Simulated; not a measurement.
Consider this model of liquid or glassy (it is in mid-quench) Si24O49H2. The frame is taken from the quench, at a set temperature of 1440 K (mean kinetic temperature of the ramp that ends there 1995 K), run with the CHGNet potential and a short-range wall. O atoms were pushed apart under 1.9 Å during the dynamics, to hinder bonds among them. The volume is set by the preparation, not predicted. It is a model cell: composition and starting density were chosen by hand, and all elements were melted together. The stretch lasted under a few ps.

```
H2O49Si24
1.0
   10.48714     0.00000     0.00000
    0.00000    10.48714     0.00000
    0.00000     0.00000    10.48714
Si O H
24 49 2
Direct
  0.51838   0.67028   0.43683
  0.83884   0.74909   0.20531
  0.04670   0.08234   0.84828
  0.70679   0.36469   0.83426
  0.82677   0.74815   0.76982
  0.14676   0.29885   0.00096
  0.94267   0.19679   0.13283
  0.67255   0.54749   0.64149
  0.73354   0.58519   0.01559
  0.61425   0.82464   0.31002
  0.18454   0.41987   0.60621
  0.76906   0.21683   0.34907
  0.44661   0.67803   0.97185
  0.00051   0.28351   0.40213
  0.52004   0.94210   0.04228
  0.96626   0.56540   0.61742
  0.53446   0.31370   0.30791
  0.79811   0.18471   0.74746
  0.82908   0.94766   0.97505
  0.30726   0.52329   0.37936
  0.04477   0.56078   0.34667
  0.58169   0.14096   0.51147
  0.42166   0.23726   0.06779
  0.31443   0.44888   0.88077
  0.38278   0.62898   0.09899
  0.95677   0.42756   0.36869
  0.01386   0.31323   0.06898
  0.67890   0.35449   0.35653
  0.05799   0.62232   0.48671
  0.45599   0.08457   0.03947
  0.98181   0.65663   0.25253
  0.12749   0.97609   0.92756
  0.76965   0.62357   0.15264
  0.86104   0.88354   0.81481
  0.14395   0.29597   0.50289
  0.86191   0.85998   0.09633
  0.68588   0.70807   0.71198
  0.56328   0.58353   0.54332
  0.87046   0.23945   0.47770
  0.25301   0.21179   0.08783
  0.94800   0.70965   0.67438
  0.84225   0.32715   0.74249
  0.68807   0.20711   0.85081
  0.91374   0.09411   0.76106
  0.59017   0.62421   0.96852
  0.72751   0.41794   0.98115
  0.28191   0.39520   0.73464
  0.60717   0.66860   0.29897
  0.92509   0.09494   0.01849
  0.82655   0.65103   0.89321
  0.17705   0.49586   0.29761
  0.37550   0.65795   0.37673
  0.53627   0.88852   0.19044
  0.07150   0.47249   0.69478
  0.80917   0.18917   0.19874
  0.42730   0.83194   0.95285
  0.81872   0.51254   0.59452
  0.48011   0.23293   0.43920
  0.67730   0.08758   0.38711
  0.28427   0.50488   0.52573
  0.69047   0.15584   0.63460
  0.09694   0.23661   0.86931
  0.03442   0.18593   0.28495
  0.77278   0.82027   0.33136
  0.54172   0.27762   0.16440
  0.37528   0.59629   0.86589
  0.19044   0.46009   0.99072
  0.53883   0.82651   0.45394
  0.40128   0.34991   0.95336
  0.67736   0.94319   0.99302
  0.61009   0.43239   0.74718
  0.45753   0.08023   0.60242
  0.42883   0.42797   0.33504
  0.29558   0.59873   0.14132
  0.46446   0.99728   0.62621
```

Level of theory: PBE, scalar-relativistic without spin-orbit coupling (plane waves to 420 eV, PAW). Sampling: the zone centre alone; Fermi-Dirac width 0.1 eV; no spin polarisation.

**Question.** What static pressure (without the ions' kinetic part) does the frame have on this sampling and cutoff?

**Answer.** -0.53 GPa

**Question.** What forces act on the atoms?

**Answer.** 
```
atom     Fx     Fy     Fz
----  -----  -----  -----
Si1   -1.15   2.62  -5.09
Si2    3.99  -0.39   1.86
Si3    1.91   0.37   3.12
Si4    3.56  -2.63   3.20
Si5   -0.43  -4.40  -0.46
Si6    2.97   2.12   0.43
Si7    2.43  -0.54   2.91
Si8    0.77   2.19   3.14
Si9   -1.05  -2.11  -6.91
Si10  -0.36  -0.26   0.81
Si11   2.60  -3.14   0.89
Si12  -0.95   0.12   1.87
Si13  -0.85  -0.24   0.40
Si14   4.00   0.07   2.11
Si15   0.07  -0.80  -1.13
Si16   1.20   2.03  -0.90
Si17  -2.41   3.18   5.79
Si18  -3.11  -0.67  -3.69
Si19   0.82  -0.29  -0.87
Si20   2.19  -2.54  -1.64
Si21  -1.44  -1.76   0.39
Si22  -0.73  -2.18   4.01
Si23  -3.03  -1.05  -2.10
Si24  -1.88   3.04  -1.68
O25   -3.01  -1.23   3.87
O26    0.41   1.24  -0.91
O27   -2.21   0.85   1.82
O28    0.93  -2.06  -0.89
O29   -1.45  -1.23   1.80
O30    0.60  -0.08  -0.25
O31   -2.72   3.50  -2.10
O32   -1.99   1.70  -2.89
O33    0.60  -0.09   0.68
O34   -0.48   4.27   4.67
O35   -2.33   1.26   0.17
O36    1.42  -1.61   1.26
O37    0.21  -2.09  -1.64
O38    0.54  -2.97   2.06
O39   -0.41  -1.22  -2.56
O40    1.55   1.53  -0.37
O41   -0.91  -0.38   1.05
O42    0.00   3.35   1.27
O43   -1.38   0.27   3.14
O44    3.45  -1.62   0.43
O45    1.32   0.61   0.93
O46    0.60   2.63   0.02
O47    0.07  -0.22   0.65
O48   -1.97  -0.89   1.69
O49   -1.61  -3.09  -2.25
O50   -0.33  -1.52   2.96
O51    1.45   1.08  -0.61
O52   -0.25   1.43   0.40
O53    0.51   0.56   0.05
O54   -3.16   1.73  -1.26
O55   -2.46   0.74   1.81
O56    2.55   2.44   1.59
O57   -0.63   0.32  -0.32
O58    1.32   0.36  -1.97
O59   -0.11   1.57   0.51
O60   -0.79  -0.35   1.84
O61   -0.48  -0.54  -2.81
O62    0.06  -2.36  -1.69
O63   -1.05   0.22  -1.76
O64    0.77   0.90  -1.87
O65   -1.76  -1.12  -2.79
O66   -1.28  -1.93  -2.04
O67    0.66  -2.89  -2.08
O68    0.73   0.83  -0.69
O69    3.24  -2.93   1.78
O70   -2.32   1.05  -0.64
O71   -0.96   4.01  -3.88
O72    1.32   3.00  -2.37
O73   -0.69   0.45  -1.20
H74    2.95   1.34  -2.29
H75    0.36  -3.56   1.23
```
(forces in eV/Å)
